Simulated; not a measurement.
# Effect of P = 3 GPa on B

The reference is a dense form of B with the α-gallium structure, known from very high pressure and relaxed here at zero pressure, not ordinary boron with its B₁₂ icosahedra (space group Cmce, No. 64; a = 2.9254 Å, b = 5.3063 Å, c = 3.2489 Å).

Modification: cell and atoms relaxed at P = 3 GPa.

All numbers come from PBEsol (plane waves to 420 eV, PAW, scalar-relativistic without spin-orbit coupling). Γ-centred 13×13×10 mesh, Fermi–Dirac width 0.05 eV.

- Volume per atom: 6.24 Å³ (base 6.30 Å³)
- Density: 2.88 g/cm³ (base 2.85 g/cm³)
- Shortest interatomic distance: 1.752 Å (base 1.758 Å)
- Enthalpy H = E + PV relative to the base's energy: +0.12 eV/atom
- Band gap: zero (base zero)

Relaxations can't break the symmetry they start with, and stability was not tested.

The program is a quantum-chemistry and plane-wave code.
